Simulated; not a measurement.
The parent structure is PtSe₂ in the CdI2 type structure (space group P-3m1, No. 164; a = 3.772 Å, c = 4.821 Å; layered; relaxed with 0.1 eV smearing).

All numbers come from PBE-D3(BJ) (PAW, no spin-orbit coupling).

For the base:

The pressure comes out as 0.0 GPa. The band gap comes out as zero.

Modification: an isotropic linear strain of +1.00 %; the atoms relax in the strained cell.

Question: Predict the new energy relative to the base, pressure, band gap and largest internal atomic displacement.

Answer: The energy rises by 4.4 meV/atom; the pressure (mean of the normal stresses, compression positive) goes from zero to -2.2 GPa; the band gap stays zero; the largest internal atomic displacement comes out as 0.026 Å.

No phonon test of stability was made. All final runs are without spin polarisation. The zero gap is as expected: bulk PtSe2 is a semimetal, whose valence and conduction bands overlap.
